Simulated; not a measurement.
Start from In2O3 in the corundum structure (space group R-3c, No. 167; a = 5.5126 Å, c = 14.5353 Å (hexagonal axes)).

Calculations: PBEsol (plane waves to 420 eV, PAW, spin-orbit coupling left out).

Base values:

| Property | Result |
|---|---|
| Lattice parameter a | 5.513 Å |
| Gap character | indirect, Γ–S₀ (57 % along) → Γ |

The change: cell and atoms relaxed at a pressure of 0.3 GPa.

What does the calculation give for the lattice parameter a after the change?

The lattice parameter a decreases by 0.003 Å, from 5.513 Å to 5.510 Å.

What does the calculation give for the gap character after the change?

The gap character changes from indirect, Γ–S₀ (57 % along) → Γ to indirect, L–Γ (40 % along) → Γ.

Load acts through the strain it causes; cell and atoms are relaxed under it. No phonon test of stability was made.

The program is a quantum-chemistry and plane-wave code.
